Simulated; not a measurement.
Take Zn2SnO4 in the spinel structure (space group Fd-3m, No. 227; a = 8.637 Å; a hypothetical normal spinel with all Sn on tetrahedral and all Zn on octahedral sites, whereas real Zn2SnO4 is an inverse spinel) as the base. Axes: x, y, z lie along the cube axes.

Level of theory: PBEsol (PAW, without spin-orbit coupling).

It is then changed as follows: uniaxial strain ε_zz = −1.50 %, all other strain components held at zero, atoms relaxed at fixed cell.

### Question
Predict the stress tensor and what it implies for the stiffness.

### Answer
Stress of the strained cell less that of the base (GPa, compression positive):
```
   2.37    0.00    0.00
   0.00    2.37    0.00
   0.00    0.00    3.09
```

Then −Δσ_ii/ε with ε = -0.0150 gives secant stiffness values (nonlinear terms included at this strain): C33 ≈ 206 GPa, C13 ≈ 158 GPa and C23 ≈ 158 GPa.

Whether these cells are dynamically stable was not tested.
